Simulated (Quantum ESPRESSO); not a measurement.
Input and output of a dielectric-response calculation for LaAlO3 (R-3c, 10 atoms in the cell) (Quantum ESPRESSO).

Computed with revPBE, GBRV 1.5 ultrasoft (PBE) pseudopotentials (plane waves; Quantum ESPRESSO).

```
LaAlO3
1.0
    2.65056    -1.53030     4.31395
    0.00000     3.06060     4.31395
   -2.65056    -1.53030     4.31395
La Al O
2 2 6
Direct
  0.25000   0.25000   0.25000
  0.75000   0.75000   0.75000
  0.00000   0.00000   0.00000
  0.50000   0.50000   0.50000
  0.78173   0.25000   0.71827
  0.21827   0.75000   0.28173
  0.71827   0.78173   0.25000
  0.28173   0.21827   0.75000
  0.25000   0.71827   0.78173
  0.75000   0.28173   0.21827
```

Reference input (self-consistent single point, DFT, revPBE, plane waves, GBRV 1.5 ultrasoft (PBE) pseudopotentials): ecutwfc = 40 Ry; ecutrho = 200 Ry; occupations = fixed; input_dft = revpbe; potentials = {La: la_pbe_v1.uspp.F.UPF, Al: al_pbe_v1.uspp.F.UPF, O: o_pbe_v1.2.uspp.F.UPF}; K_POINTS = automatic 4 4 4 0 0 0; nbnd = 38; conv_thr = 1e-11 Ry. This run's input differs from it in these lines:

```diff
@@ -39,3 +39,3 @@
 K_POINTS {automatic}
-4 4 4  0 0 0
+3 3 3  0 0 0
```

Step 2 (ph.x):

```fortran
phonons at the zone centre
&INPUTPH
    prefix = 'LaAlO3'
    outdir = './work'
    tr2_ph = 1.0d-14
    trans = .false.
    epsil = .true.
    zeu = .true.
/
0.0 0.0 0.0
```

Output, abridged:

Output of step 1:

```
     Self-consistent Calculation

     iteration #  1     ecut=    40.00 Ry     beta= 0.70

     negative rho (up, down):  1.383E-01 0.000E+00

     total energy              =    -412.83744293 Ry
     estimated scf accuracy    <       2.47381528 Ry

     iteration #  2     ecut=    40.00 Ry     beta= 0.70

     negative rho (up, down):  3.893E-02 0.000E+00

     total energy              =    -412.38701782 Ry
     estimated scf accuracy    <       6.64490505 Ry

     iteration #  3     ecut=    40.00 Ry     beta= 0.70

     negative rho (up, down):  6.005E-02 0.000E+00

     total energy              =    -414.04587177 Ry
     estimated scf accuracy    <       0.14238500 Ry

   [... 11 blocks of this kind left out ...]

     iteration # 15     ecut=    40.00 Ry     beta= 0.70

     negative rho (up, down):  1.011E-01 0.000E+00

     total energy              =    -414.04999704 Ry
     estimated scf accuracy    <          1.8E-10 Ry

     iteration # 16     ecut=    40.00 Ry     beta= 0.70

     negative rho (up, down):  1.011E-01 0.000E+00
     End of self-consistent calculation

     highest occupied, lowest unoccupied level (ev):    12.1040   16.1947

!    total energy              =    -414.04999704 Ry
     estimated scf accuracy    <          7.2E-12 Ry

     convergence has been achieved in  16 iterations

     negative rho (up, down):  1.011E-01 0.000E+00

     Forces acting on atoms (cartesian axes, Ry/au):

     atom    1 type  1   force =     0.00000000   -0.00000000    0.00000000
     atom    2 type  1   force =    -0.00000000    0.00000000   -0.00000000
     atom    3 type  2   force =    -0.00000000   -0.00000000    0.00000000
     atom    4 type  2   force =     0.00000000    0.00000000    0.00000000
     atom    5 type  3   force =    -0.00023317    0.00000000   -0.00000000
     atom    6 type  3   force =     0.00023317    0.00000000    0.00000000
   [... lines left out ...]
     Total force =     0.000571     Total SCF correction =     0.000000
   [... lines left out ...]

     negative rho (up, down):  1.011E-01 0.000E+00
          total   stress  (Ry/bohr**3)                   (kbar)     P=      163.99
   0.00112277   0.00000000   0.00000000          165.16        0.00        0.00
   0.00000000   0.00112277   0.00000000            0.00      165.16        0.00
   0.00000000   0.00000000   0.00109883            0.00        0.00      161.64

   JOB DONE.
```

Output of step 2:

```
     Reading xml data from directory:

     ./work/LaAlO3.save/

     G-vector sticks info
     --------------------
     sticks:   dense  smooth     PW     G-vecs:    dense   smooth      PW
     Sum        1381    1103    313                33853    24195    3791

     negative rho (up, down):  1.011E-01 0.000E+00
     Reading collected, re-writing distributed wavefunctions in ./work/

     Number and degeneracy of irreps per q-point
       N         xq(1)         xq(2)         xq(3)   N irreps
       1   0.000000000   0.000000000   0.000000000      20
        1   1   1   1   2   2   2   2   1   1   1   1   1   1   2   2   2   2
   2   2

     Calculation of q =    0.0000000   0.0000000   0.0000000

     phonons at the zone centre

     bravais-lattice index     =            5
     lattice parameter (alat)  =       9.9955  a.u.
     unit-cell volume          =     708.4957 (a.u.)^3
     number of atoms/cell      =           10
     number of atomic types    =            3
     kinetic-energy cut-off    =      40.0000  Ry
     charge density cut-off    =     200.0000  Ry
     convergence threshold     =      1.0E-14
     beta                      =       0.7000
   [... lines left out ...]

     Representation     7      2 modes -  To be done

     Representation     8      2 modes -  To be done

     Representation     9      1 modes -  To be done

     Representation    10      1 modes -  To be done

     Representation    11      1 modes -  To be done

     Representation    12      1 modes -  To be done

     Representation    13      1 modes -  To be done

     Representation    14      1 modes -  To be done

     Representation    15      2 modes -  To be done

     Representation    16      2 modes -  To be done

     Representation    17      2 modes -  To be done

     Representation    18      2 modes -  To be done

     Representation    19      2 modes -  To be done

     Representation    20      2 modes -  To be done
     Electric Fields Calculation

      iter #   1   av.it.:   7.6
      thresh= 1.000E-02 alpha_mix =  0.700 |ddv_scf|^2 =  1.911E-08

      iter #   2   av.it.:  14.6
      thresh= 1.383E-05 alpha_mix =  0.700 |ddv_scf|^2 =  5.115E-09

   [... 4 blocks of this kind left out ...]

      iter #   7   av.it.:  14.2
      thresh= 2.213E-08 alpha_mix =  0.700 |ddv_scf|^2 =  1.782E-15

     End of electric fields calculation
          Dielectric constant in cartesian axis

          (       4.803719916       0.000000000       0.000000000 )
          (      -0.000000000       4.803719916       0.000000000 )
          (      -0.000000000       0.000000000       4.753441834 )

          Effective charges (d Force / dE) in cartesian axis without acoustic sum rule applied (asr)

           atom    1  La    Mean Z*:        4.44280
      Ex  (        4.48927        0.00000       -0.00000 )
      Ey  (       -0.00000        4.48927       -0.00000 )
      Ez  (        0.00000       -0.00000        4.34985 )
           atom    2  La    Mean Z*:        4.44280
      Ex  (        4.48927        0.00000       -0.00000 )
      Ey  (        0.00000        4.48927       -0.00000 )
      Ez  (        0.00000       -0.00000        4.34985 )
           atom    3  Al    Mean Z*:        2.93456
      Ex  (        2.94838        0.17560        0.00000 )
      Ey  (       -0.17560        2.94838       -0.00000 )
      Ez  (       -0.00000       -0.00000        2.90692 )
           atom    4  Al    Mean Z*:        2.93456
      Ex  (        2.94838       -0.17560       -0.00000 )
      Ey  (        0.17560        2.94838       -0.00000 )
      Ez  (        0.00000       -0.00000        2.90692 )
   [... lines left out; the charges from here on are with the acoustic sum rule applied ...]
      E*x (       -2.46636        0.05003        0.02395 )
      E*y (        0.05003       -2.52413        0.01383 )
      E*z (        0.03122        0.01802       -2.43681 )
           atom    8  O     Mean Z*:       -2.47577
      E*x (       -2.46636        0.05003        0.02395 )
      E*y (        0.05003       -2.52413        0.01383 )
      E*z (        0.03122        0.01802       -2.43681 )
           atom    9  O     Mean Z*:       -2.47577
      E*x (       -2.46636       -0.05003       -0.02395 )
      E*y (       -0.05003       -2.52413        0.01383 )
      E*z (       -0.03122        0.01802       -2.43681 )
           atom   10  O     Mean Z*:       -2.47577
      E*x (       -2.46636       -0.05003       -0.02395 )
      E*y (       -0.05003       -2.52413        0.01383 )
      E*z (       -0.03122        0.01802       -2.43681 )
   JOB DONE.
```

The run converged in 16 iterations. 

Summary of the result:
Free energy E − TS: -5633.4372 eV
Top of the valence band (on the code's own zero): 12.10 eV
Gap on the k-point mesh: 4.09 eV
Pressure: 16.40 GPa
Largest force (vector length): 0.006 eV/Å
ε∞ at this k-point mesh, which may be far from converged in small-gap cells (xx, yy, zz): 4.80, 4.80, 4.75
Born charges at this mesh (mean of the diagonal, with the acoustic sum rule applied, e): La 4.47, La 4.47, Al 2.96, Al 2.96, O -2.48, O -2.48, O -2.48, O -2.48, O -2.48, O -2.48

The starting cell comes from a database of computed structures (which also holds hypothetical and non-ambient phases and stackings), without a prior relaxation at this level. Its lattice was rescaled by a random factor within 2.5 % of one. With a pressure of about 16 GPa the cell is away from its equilibrium volume at this level.
